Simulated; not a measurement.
Take Cs₂AgBiBr₆ (space group Fm-3m, No. 225; a = 11.477 Å) as the base. Axes: x, y, z lie along the cube axes.

The values are results of Kohn–Sham DFT with the PBE functional, run with PAW and 420 eV plane waves, no spin-orbit coupling, not measurements.

Perturbation: biaxial strain −2.72 %, plane normal [001], relaxed out of plane (Cartesian); in-plane vectors clamped, the third vector and the atoms free.

Q: What happens to the ratio −ε⊥/ε∥ and energy relative to the base?

A: The ratio −ε⊥/ε∥ is 1.07; the energy rises by 6.9 meV/atom.

No phonon test of stability was made.
